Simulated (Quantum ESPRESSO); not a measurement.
Input and output of a self-consistent single point for SrSi₃Au (I4mm, 5 atoms in the cell) (Quantum ESPRESSO).

Computed with LDA (PW92), PseudoDojo standard norm-conserving (LDA) pseudopotentials (plane waves; Quantum ESPRESSO).

```
CELL_PARAMETERS angstrom
     -2.26207     2.26207     5.06287
      2.26207    -2.26207     5.06287
      2.26207     2.26207    -5.06287
ATOMIC_POSITIONS crystal
  Sr 0.99907 0.99907 0.00000
  Si 0.37854 0.37854 0.00000
  Si 0.25583 0.75583 0.50000
  Si 0.75583 0.25583 0.50000
  Au 0.63324 0.63324 0.00000
```

Reference input (self-consistent single point, DFT, LDA (PW92), plane waves, PseudoDojo standard norm-conserving (LDA) pseudopotentials): ecutwfc = 80 Ry; occupations = smearing; smearing = gauss; degauss = 0.0073499 Ry; potentials = {Sr: Sr.upf, Si: Si.upf, Au: Au.upf}; K_POINTS = automatic 7 7 7 0 0 0; conv_thr = 1e-10 Ry; mixing_beta = 0.4. This run's input differs from it in these lines:

```diff
@@ -31,4 +31,3 @@
 Au    0.6332400000    0.6332400000    0.0000000000
-K_POINTS automatic
-7 7 7  0 0 0
+K_POINTS gamma
 CELL_PARAMETERS bohr
```

Log, with long lists cut:

```
     Self-consistent Calculation

     iteration #  1     ecut=    80.00 Ry     beta= 0.40

     total energy              =    -388.46116118 Ry
     estimated scf accuracy    <       1.38005174 Ry

     iteration #  2     ecut=    80.00 Ry     beta= 0.40

     total energy              =    -388.93199754 Ry
     estimated scf accuracy    <       1.46055109 Ry

     iteration #  3     ecut=    80.00 Ry     beta= 0.40

     total energy              =    -389.05641805 Ry
     estimated scf accuracy    <       0.16797454 Ry

   [... 13 blocks of this kind left out ...]

     iteration # 17     ecut=    80.00 Ry     beta= 0.40

     total energy              =    -389.05144035 Ry
     estimated scf accuracy    <          1.3E-10 Ry

     iteration # 18     ecut=    80.00 Ry     beta= 0.40
     End of self-consistent calculation

     the Fermi energy is    10.3713 ev

!    total energy              =    -389.05144035 Ry
     estimated scf accuracy    <          4.9E-11 Ry
     smearing contrib. (-TS)   =      -0.01522494 Ry
     internal energy E=F+TS    =    -389.03621541 Ry

     convergence has been achieved in  18 iterations

     Forces acting on atoms (cartesian axes, Ry/au):

     atom    1 type  1   force =     0.00000000    0.00000000   -0.01141389
     atom    2 type  2   force =     0.00000000   -0.00000000   -0.04907109
     atom    3 type  2   force =     0.00000000   -0.00000000    0.07764138
     atom    4 type  2   force =     0.00000000    0.00000000    0.07764138
     atom    5 type  3   force =     0.00000000    0.00000000   -0.09479778

     Total force =     0.153562     Total SCF correction =     0.000015

          total   stress  (Ry/bohr**3)                   (kbar)     P=      -20.83
  -0.00009010   0.00000000   0.00000000          -13.25        0.00        0.00
   0.00000000  -0.00009010   0.00000000            0.00      -13.25        0.00
   0.00000000   0.00000000  -0.00024461            0.00        0.00      -35.98

   JOB DONE.
```

The run converged in 18 iterations. Against the reference run the free energy goes up by 887 meV/atom, the pressure goes from -8.52 to -2.08 GPa and the largest force goes from 0.232 to 2.437 eV/Å.

The starting cell comes from a database of computed structures (which also holds hypothetical and non-ambient phases and stackings), without a prior relaxation at this level. Its lattice was rescaled by a random factor within 2.5 % of one. The forces above 1 eV/Å come from sampling Γ alone, which is far too coarse for this small cell: in the same geometry the 7×7×7 mesh gives at most 0.232 eV/Å.
